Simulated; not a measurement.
Unnamed-code run on PdAu₃ (I4mm, 4 atoms in the cell): self-consistent single point.

Computed with LDA (PW92), default PAW files made with PBE (plane waves; the unnamed code).

The change in words: lattice scaled by 0.98; kpoints.mp_grid.grid: 11 11 11 → 5 5 5; scf.occupations.width: 0.1 eV → 0.05 eV. Reference geometry:
```
CELL_PARAMETERS angstrom
     -2.06286     2.06286     4.02266
      2.06286    -2.06286     4.02266
      2.06286     2.06286    -4.02266
ATOMIC_POSITIONS crystal
  Pd 0.00622 0.00622 0.00000
  Au 0.75000 0.25000 0.50000
  Au 0.25000 0.75000 0.50000
  Au 0.50000 0.50000 0.00000
```

Reference input (self-consistent single point, DFT, LDA (PW92), plane waves, default PAW files made with PBE): basis.ecutwfc = 420 eV; kpoints.mp_grid.grid = 11 11 11; hamiltonian.xc = lda; hamiltonian.pseudopotentials = {kind: paw} (the program's default PAW files); scf.occupations.method = fermi_dirac; scf.occupations.width = 0.1 eV. This run's input differs from it in these lines:

Unnamed-code input:
```diff
@@ -2,10 +2,10 @@
   lattice:
-    - [-2.062863, 2.062863, 4.022663]
-    - [2.062863, -2.062863, 4.022663]
-    - [2.062863, 2.062863, -4.022663]
+    - [-2.021606, 2.021606, 3.942210]
+    - [2.021606, -2.021606, 3.942210]
+    - [2.021606, 2.021606, -3.942210]
   atoms:
-    - { symbol: Pd, position_ang: [-0.000000, 0.000000, 0.050002] }
-    - { symbol: Au, position_ang: [0.000000, 2.062863, 2.011331] }
-    - { symbol: Au, position_ang: [2.062863, 0.000000, 2.011331] }
-    - { symbol: Au, position_ang: [0.000000, 0.000000, 4.022663] }
+    - { symbol: Pd, position_ang: [0.000000, -0.000000, 0.049002] }
+    - { symbol: Au, position_ang: [0.000000, 2.021606, 1.971105] }
+    - { symbol: Au, position_ang: [2.021606, 0.000000, 1.971105] }
+    - { symbol: Au, position_ang: [0.000000, 0.000000, 3.942210] }
 basis:
@@ -13,3 +13,3 @@
 kpoints:
-  mp_grid: { grid: [11, 11, 11] }
+  mp_grid: { grid: [5, 5, 5] }
 hamiltonian:
@@ -18,3 +18,3 @@
 scf:
-  occupations: { method: fermi_dirac, width: 0.1 }
+  occupations: { method: fermi_dirac, width: 0.05 }
 output:
```

The program printed (abridged):

```
SCF iter   1: F=—  HF=-45439.789215 eV  |F-HF|=—  |Δ(HF+E_count)|=         —  Δρ=1.05e-2  dr2=5.52e-2  ethr=1.77e-3  ⟨swp⟩=6.0  Hψ=2854  notcnv=0  defer=3
all-band conjugate gradients solve this SCF's bands
preconditioner: auto → Resta (q_TF=auto, 2.798 Å⁻¹)
SCF iter   2: F=—  HF=-45439.779817 eV  |F-HF|=—  |Δ(HF+E_count)|=   9.40e-3  Δρ=4.58e-3  dr2=8.82e-3  ethr=7.35e-5  ⟨swp⟩=2.0  Hψ=1208  notcnv=0  defer=20
SCF iter   3: F=—  HF=-45439.777191 eV  |F-HF|=—  |Δ(HF+E_count)|=   2.63e-3  Δρ=7.26e-4  dr2=1.86e-4  ethr=1.18e-5  ⟨swp⟩=2.0  Hψ=1107  notcnv=0  defer=20
SCF iter   4: F=—  HF=-45439.777141 eV  |F-HF|=—  |Δ(HF+E_count)|=   5.00e-5  Δρ=1.04e-4  dr2=5.23e-6  ethr=2.48e-7  ⟨swp⟩=2.0  Hψ=1418  notcnv=0  defer=20
SCF iter   5: F=—  HF=-45439.777141 eV  |F-HF|=—  |Δ(HF+E_count)|=   2.23e-7  Δρ=2.29e-5  dr2=3.87e-7  ethr=6.97e-9  ⟨swp⟩=2.5  Hψ=1251  notcnv=0  defer=20
SCF iter   6: F=-45439.777141 eV  HF=-45439.777141 eV  |F-HF|=1.35e-8  |Δ(HF+E_count)|=   9.76e-8  Δρ=5.19e-6  dr2=1.91e-8  ethr=1.33e-10  ⟨swp⟩=8.3  Hψ=3293  notcnv=0
SCF 1 converged in 6 iterations: F = -45439.777141 eV  dr2 = 1.91e-8
Free energy (F): -45439.777141 eV
Internal energy: -45439.767219 eV  (E = F + TS)
E sigma→0 (E₀):  -45439.772180 eV
Entropy (-TS):   -0.009922 eV (-2.480 meV/atom)
Fermi energy:    20.523281 eV
--- Forces (eV/Å), atoms counted from 1 ---
  atom   1  Pd    -0.00000000     0.00000000    -0.37368032
  atom   2  Au     0.00000000     0.00000000     0.20965015
  atom   3  Au     0.00000000    -0.00000000     0.20965015
  atom   4  Au    -0.00000000    -0.00000000    -0.04562414
--- Stress (GPa, compression-positive) ---
       -3.206271       0.000000      -0.000000
        0.000000      -3.206271       0.000000
       -0.000000       0.000000      -1.435143
  P = ⅓ Tr σ = -2.6159 GPa (-26.159 kbar)
  The stress holds the Pulay correction. Without it, at fixed plane waves, as pw.x and ABINIT print it: P = -2.6567 GPa
```

The run converged in 6 iterations. Against the reference run the free energy falls by 47.5 meV/atom, the pressure goes from -12.01 to -2.62 GPa and the largest force goes from 0.249 to 0.374 eV/Å. These changes mix the compression with the error of the mesh: 5 × 5 × 5 points at 0.05 eV smearing are coarse for a metal, so the rise in force and the unequal diagonal stresses (-3.21 and -1.44 GPa) shouldn't be read as effects of the smaller cell alone.

The starting cell comes from a database of computed structures (which also holds hypothetical and non-ambient phases and stackings), without a prior relaxation at this level. Its lattice was rescaled by up to half a per cent. One atom was moved a little off its site on purpose. For this run, on top of that: lattice scaled by 0.98. Spin polarisation is off. The unnamed code's pressure includes its estimate of the finite-basis (Pulay) stress.
